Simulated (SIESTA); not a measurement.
**Worked example: self-consistent single point of Ge (R-3m, 2 atoms in the cell) in SIESTA**

Computed with GGA PBE, numerical atomic orbitals DZP, PseudoDojo PBE standard norm-conserving potentials (rewritten from UPF to PSML) (SIESTA).

The input file:

```
# files in the folder: Ge.psml (PseudoDojo PBE standard)
SystemName  Ge
SystemLabel siesta

NumberOfAtoms                2
NumberOfSpecies              1
%block ChemicalSpeciesLabel
  1 32 Ge
%endblock ChemicalSpeciesLabel
LatticeConstant              1.0 Ang
%block LatticeVectors
     0.000000000    2.843145000    2.843145000
     2.843145000    0.000000000    2.843145000
     2.843145000    2.843145000    0.000000000
%endblock LatticeVectors
AtomicCoordinatesFormat      ScaledCartesian
%block AtomicCoordinatesAndAtomicSpecies
     0.028869294    0.028869294    0.028869294  1
     1.421572500    1.421572500    1.421572500  1
%endblock AtomicCoordinatesAndAtomicSpecies

XC.functional                GGA
XC.authors                   PBE
PAO.BasisSize                DZP
PAO.EnergyShift              0.01 Ry
MeshCutoff                   350 Ry
%block kgrid.MonkhorstPack
    6   0   0  0.0
    0   6   0  0.0
    0   0   6  0.0
%endblock kgrid.MonkhorstPack
OccupationFunction           FD
ElectronicTemperature        116.05 K

MaxSCFIterations             150
SCF.Mixer.Method             Broyden
SCF.Mixer.Weight             0.2
SCF.Mixer.History            8
SCF.DM.Tolerance             1.0E-05
Diag.ParallelOverK           true
WriteForces                  true
Charge.Mulliken              end
```

Output, abridged:

```
reinit: Reading from file input.fdf

reinit: System Name: Ge
reinit: System Label: siesta

coor:   Atomic-coordinates input format  =     Cartesian coordinates
coor:                                          (in units of alat)

siesta: Atomic coordinates (Bohr) and species
siesta:      0.05456   0.05456   0.05456  1        1
siesta:      2.68638   2.68638   2.68638  1        2

siesta: System type = bulk

initatomlists: Number of atoms, orbitals, and projectors:      2    36    36

siesta: ******************** Simulation parameters ****************************
redata: Spin configuration                          = none
redata: Time-Reversal Symmetry                      = T
redata: Number of Atomic Species                    =        1
redata: Mesh Cutoff                                 =   350.0000 Ry
redata: Net charge of the system                    =     0.0000 |e|
redata: Min. number of SCF Iter                     =        0
redata: Max. number of SCF Iter                     =      150
redata: SCF convergence failure will abort job
redata: SCF mix quantity                            = Hamiltonian
redata: Mix DM or H after convergence               =   F
redata: Recompute H after scf cycle                 =   F
redata: Mix DM in first SCF step                    =   T
redata: No kicks to SCF
redata: DM Mixing Weight for Kicks                  =     0.5000
redata: Require Harris convergence for SCF          =   F
redata: Harris energy tolerance for SCF             =     0.000100 eV
redata: Require DM convergence for SCF              =   T
redata: DM tolerance for SCF                        =     0.000010
redata: Require EDM convergence for SCF             =   F
redata: EDM tolerance for SCF                       =     0.001000 eV
redata: Require H convergence for SCF               =   T
redata: Hamiltonian tolerance for SCF               =     0.001000 eV
   [... lines left out ...]
diag: Parallel distribution                         =     1 x     1
diag: Used triangular part                          = Lower
diag: Absolute tolerance                            =  0.100E-15
diag: Orthogonalization factor                      =  0.100E-05
diag: Memory factor                                 =  1.0000

superc: Internal auxiliary supercell:     5 x     5 x     5  =     125
superc: Number of atoms, orbitals, and projectors:    250   4500   4500

                        Single-point calculation

superc: Internal auxiliary supercell:     5 x     5 x     5  =     125
superc: Number of atoms, orbitals, and projectors:    250   4500   4500

outcell: Unit cell vectors (Ang):
        0.000000    2.843145    2.843145
        2.843145    0.000000    2.843145
        2.843145    2.843145    0.000000

outcell: Cell vector modules (Ang)   :    4.020814    4.020814    4.020814
outcell: Cell angles (23,13,12) (deg):     60.0000     60.0000     60.0000
outcell: Cell volume (Ang**3)        :     45.9650
new_DM -- step:     1
Initializing Density Matrix...

Attempting to read DM from file... Failed...
DM filled with atomic data:

InitMesh: MESH = 40 x 40 x 40 = 64000
InitMesh: Mesh cutoff (required, used) =   350.000   410.285 Ry

stepf: Fermi-Dirac step function
        iscf     Eharris(eV)        E_KS(eV)     FreeEng(eV)     dDmax    Ef(eV) dHmax(eV)
   scf:    1    -4858.927091    -4858.656361    -4858.656573  0.652737 -3.309819  1.670605
   scf:    2    -4858.687646    -4858.672247    -4858.672454  0.033683 -3.357835  1.251721
   scf:    3    -4858.707749    -4858.691897    -4858.692092  0.093397 -3.487806  0.042567
   scf:    4    -4858.692007    -4858.691953    -4858.692147  0.001343 -3.478972  0.032936
   scf:    5    -4858.692041    -4858.691998    -4858.692191  0.002437 -3.454448  0.001287
   scf:    6    -4858.691998    -4858.691998    -4858.692191  0.000213 -3.453584  0.000426
   [... 2 lines left out ...]
   scf:    9    -4858.691998    -4858.691998    -4858.692191  0.000024 -3.453479  0.000213
   scf:   10    -4858.691998    -4858.691998    -4858.692191  0.000016 -3.453461  0.000168
   scf:   11    -4858.691998    -4858.691998    -4858.692191  0.000016 -3.453442  0.000135
   scf:   12    -4858.691998    -4858.691998    -4858.692191  0.000012 -3.453427  0.000107
   scf:   13    -4858.691998    -4858.691998    -4858.692191  0.000009 -3.453416  0.000087
SCF Convergence by DM+H criterion
max |DM_out - DM_in|         :     0.0000093901
max |H_out - H_in|      (eV) :     0.0000867495
SCF cycle converged after 13 iterations

Using DM_out to compute the final energy and forces

siesta: E_KS(eV) =            -4858.6920

siesta: E_KS - E_eggbox =     -4858.6920

siesta: Atomic forces (eV/Ang):
     1   -0.337725   -0.337725   -0.337725
     2    0.335240    0.335240    0.335240
   Tot   -0.002485   -0.002485   -0.002485
   Max    0.337725
   Res    0.336484    sqrt( Sum f_i^2 / 3N )
   Max    0.337725    constrained

Stress tensor Voigt[x,y,z,yz,xz,xy] (kbar):      -39.69      -39.69      -39.69      -11.64      -11.64      -11.64
(Free)E + p*V (eV/cell)    -4857.5536
Target enthalpy (eV/cell)    -4858.6922

siesta: Program's energy decomposition (eV):
siesta: Ebs     =      -638.033222
siesta: Eions   =      4862.126318
siesta: Ena     =        94.408720
siesta: Ekin    =      3656.300561
siesta: Enl     =     -2566.779665
siesta: Eso     =         0.000000
siesta: Edftu   =         0.000000
siesta: DEna    =         8.122702
siesta: DUscf   =         0.288389
siesta: DUext   =         0.000000
siesta: Ex      =     -1126.309801
siesta: Ec      =       -62.596586
siesta: Exc     =     -1188.906387
siesta: Eharris =     -4858.691998
siesta: Etot    =     -4858.691998
siesta: FreeEng =     -4858.692191

siesta: Atomic forces (eV/Ang):
siesta:      1   -0.337725   -0.337725   -0.337725
siesta:      2    0.335240    0.335240    0.335240
siesta: ----------------------------------------
siesta:    Tot   -0.002485   -0.002485   -0.002485

siesta: Stress tensor (static) (eV/Ang**3):
siesta:    -0.024771   -0.007262   -0.007262
siesta:    -0.007262   -0.024771   -0.007262
siesta:    -0.007262   -0.007262   -0.024771

siesta: Cell volume =         45.964974 Ang**3

siesta: Pressure (static):
siesta:                Solid            Molecule  Units
siesta:           0.00026979          0.00015875  Ry/Bohr**3
siesta:           0.02477067          0.01457553  eV/Ang**3
siesta:          39.68699331         23.35256583  kBar

mulliken: Atomic and Orbital Populations:

Species: Ge
Atom  Qatom  Qorb
               4s      4s      4py     4pz     4px     4py     4pz     4px
               3dxy    3dyz    3dz2    3dxz    3dx2-y2 4dxy    4dyz    4dz2
               4dxz    4dx2-y2
   1 14.000   1.441   0.094   0.376   0.376   0.376   0.357   0.357   0.357
              2.005   2.005   2.007   2.005   2.007   0.051   0.051   0.043

              0.051   0.043
   2 14.000   1.441   0.094   0.377   0.377   0.377   0.357   0.357   0.357
              2.005   2.005   2.007   2.005   2.007   0.051   0.051   0.043

              0.051   0.043

mulliken: Qtot =       28.000

Mulliken Atomic Populations:
Atom #   charge [q] valence [e]  Species
     1     0.000048   13.999952  Ge
     2    -0.000048   14.000048  Ge
 Total    -0.000000
```

The run converged in 13 iterations.

The starting cell has typed, rounded lattice constants, without a prior relaxation at this level. Its lattice was rescaled by up to half a per cent. One atom was moved a little off its site on purpose. Values carry the incompleteness of an atom-centred basis. With a pressure of about 4 GPa the cell is away from its equilibrium volume at this level.
